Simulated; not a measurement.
## The (0001) surface of wurtzite CdS in its 1x1 cell (cut with top plane Cd, bottom plane S), relaxed from an ideal cut (the real face may reconstruct), with unlike faces, outermost plane spacing 0.84 Å in the ideal cut (in the relaxation 2 Cd–S bonds formed; 1 Cd–S bonds broke; Cd2S2 came loose; Cd2S2 came loose; S ended outermost)

Calculation: HSE06, at the PBE geometry (plane waves to 420 eV, PAW).

Slab: 8 atoms, Cd4S4, 11.1 Å thick at the start; k 4x4x1, smearing 0.025 eV, dipole-corrected; single point; on the structure that PBE left under its start's symmetry; no spin, no spin-orbit, no U.

The surface energy (mean of two unlike faces) comes out as 0.64 J/m² and the gap of the slab on its k-mesh is 2.72 eV. The highest filled level below the top vacuum level is 6.76 eV. The cost is around 6 core-minutes (rough).
